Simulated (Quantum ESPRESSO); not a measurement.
Convergence series on the (111) slab of ZrSe2 (cut from a parent of space group no. 164; 12 atoms in the cell)

```xyz
12
Lattice="6.5351 0.0000 0.0000 3.2675 6.6108 0.0000 0.0000 0.0000 22.8595" Properties=species:S:1:pos:R:3 pbc="T T T"
Zr     6.9339     6.0057     9.3805
Zr     3.6664     5.4674    11.2068
Zr     6.9339     4.9290    13.0332
Zr     3.6664     4.3907    14.8595
Se     2.5772     4.5233     8.9347
Se     4.7556     1.4157     8.0000
Se     5.8447     3.9850    10.7610
Se     1.4880     0.8773     9.8263
Se     2.5772     3.4466    12.5873
Se     4.7556     0.3390    11.6527
Se     5.8448     2.9083    14.4137
Se     4.7556     6.4114    13.4790
```

Method of the run: PBE, SSSP 1.1.2 efficiency (PBE) pseudopotentials (plane waves; Quantum ESPRESSO).

The starting cell comes from a database of computed structures (which also holds hypothetical and non-ambient phases and stackings), without a prior relaxation at this level. The slab is cut from that crystal, and its faces are unrelaxed. Its lattice was rescaled in the plane by a random factor within 2.5 % of one. Spin polarisation is off, though cut faces can carry moments; the slab shows no gap. The two faces of this cut differ, and no dipole correction was used. In the base run, forces exceed 1 eV/Å. Without a gap this mesh is coarse (it stands for a supercell whose shortest in-plane vector is 15 Å).

Held fixed: ecutwfc = 40 Ry; ecutrho = 320 Ry; occupations = smearing; smearing = marzari-vanderbilt; degauss = 0.0073499 Ry; potentials = {Zr: Zr_pbe_v1.uspp.F.UPF, Se: Se_pbe_v1.uspp.F.UPF}; K_POINTS = automatic 3 2 1 0 0 0; conv_thr = 1e-10 Ry; mixing_beta = 0.2.

ΔF is the free energy per atom less that of the last row (28.0).

```tsv
vacuum between outermost atoms (Å)	ΔF (meV/atom)	largest force (eV/Å)	plane waves	iterations
3.0	-85.9	2.587	12297	22
4.0	-45.9	3.026	13545	22
5.0	-30.1	3.150	14769	22
6.0	-22.0	3.200	16049	24
8.0	-13.4	3.248	18525	25
10.0	-9.0	3.272	21050	27
12.0	-6.4	3.286	23502	27
15.0	-3.9	3.298	27254	27
16.0	-3.3	3.301	28486	25
18.0	-2.4	3.305	30969	26
22.0	-1.15	3.310	35989	27
28.0	0.00	3.315	43442	27
```

Energy within 10 meV/atom of the last row: from vacuum between outermost atoms (Å) = 10.0 on; the one before it is off by 13 meV/atom. The last row is not the limit of infinite vacuum: the energy is still rising there, as expected for a slab with unlike faces and no dipole correction.
